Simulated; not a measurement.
Here is the system:

```xyz
5
Lattice="4.2265 0.0000 0.0000 0.0000 4.2265 0.0000 0.0000 0.0000 4.0533" Properties=species:S:1:pos:R:3 pbc="T T T"
K      0.0000     0.0000     0.0000
Zn     2.1133     2.1133     2.0267
F      2.1133     0.0000     2.0267
F      0.0000     2.1133     2.0267
F      2.1133     2.1133     0.0000
```

No spin polarisation.

Calculations: PBE (plane waves to 420 eV, PAW, no spin-orbit coupling). k-mesh 8×8×8 (Γ-centred); smearing 0.05 eV (Fermi–Dirac).

**Question.** Predict the hole mass and band gap.

**Answer.** 
* **Hole mass**: 0.60 mₑ out of plane, 2.1 mₑ in plane (at R)
* **Band gap**: 3.55 eV

The cells carry an imposed strain or load. Masses are band curvatures over ±0.01 Å⁻¹ around the edge. Whether these cells are dynamically stable was not tested. The cell was made from KZnF₃ in the cubic perovskite structure (space group Pm-3m, No. 221) by this change: biaxial strain +2.40 %, plane normal [001], relaxed out of plane. Many cubic perovskites are stable only at high temperature; tilts and polar distortions were not tested.

The program is a code for electronic structure.
